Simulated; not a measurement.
## α-quartz-type GeO2 (metastable phase): band gap by level of theory

No measured gap is given here.

```csv
level (code),value (eV),cell (Å³/atom)
LDA+SOC,3.27 (indirect),13.53
BLYP,3.45 (indirect),13.53
PBE-D4,3.32,13.58
r²SCAN-D4,4.25,13.32
B3LYP (VWN-RPA form),5.53 (indirect),13.53
```

Computed values are for a static lattice. Levels without +SOC have no spin–orbit coupling; where heavier elements are present it shifts gaps, mostly down, and can invert bands.  PBE-D4, r²SCAN-D4: the gap is read on the k mesh or supercell of the run alone and can be too large. Values are at the measured cell (atoms relaxed with PBEsol); PBE-D4 at the level's own relaxed cell; r²SCAN-D4 at the level's own relaxed cell. Cutoffs and k meshes differ between the levels. The program's density-functional and Hartree–Fock values are scalar-relativistic unless marked +SOC, with PAW data made under PBE.

The program is a first-principles code.
